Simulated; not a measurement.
A periodic cell of SnO2 (rutile) whose third vector is tilted, so that it holds one planar fault; atoms relaxed along the normal.

```yaml
crystal:
  lattice:
    - [4.82753, 0.00000, 0.00000]
    - [0.00000, 3.23818, 0.00000]
    - [0.00000, 2.42864, 14.48259]
  atoms:
    - { symbol: Sn, position: [0.00000, 0.28203, 0.95729] }
    - { symbol: Sn, position: [0.50000, 0.39454, 0.14061] }
    - { symbol: O, position: [0.30658, 0.94726, 0.07031] }
    - { symbol: O, position: [0.69342, 0.84515, 0.20646] }
    - { symbol: O, position: [0.80658, 0.46140, 0.05147] }
    - { symbol: O, position: [0.19342, 0.31845, 0.24207] }
    - { symbol: Sn, position: [0.00000, 0.77254, 0.30328] }
    - { symbol: Sn, position: [0.50000, 0.15007, 0.46657] }
    - { symbol: O, position: [0.30658, 0.69586, 0.40552] }
    - { symbol: O, position: [0.69342, 0.60072, 0.53238] }
    - { symbol: O, position: [0.80658, 0.22317, 0.36911] }
    - { symbol: O, position: [0.19342, 0.07330, 0.56893] }
    - { symbol: Sn, position: [0.00000, 0.52759, 0.62988] }
    - { symbol: Sn, position: [0.50000, 0.90511, 0.79318] }
    - { symbol: O, position: [0.30658, 0.45070, 0.73240] }
    - { symbol: O, position: [0.69342, 0.35577, 0.85898] }
    - { symbol: O, position: [0.80658, 0.97822, 0.69570] }
    - { symbol: O, position: [0.19342, 0.82749, 0.89668] }
```

k-points: Γ-centred 6×8×2 mesh; occupations: Fermi-Dirac, 0.050 eV; spin polarisation not allowed. Scalar-relativistic, no spin-orbit coupling.

Q: By how much is the crystal slipped, and what fault energy does the program with PBE give against the unslipped cell?

A: On the {100} plane the upper crystal moved by 9/12 of <001>, a shift of (0.00, 2.43) Å; the fault energy is 1830 mJ/m² at the held height of the stack.
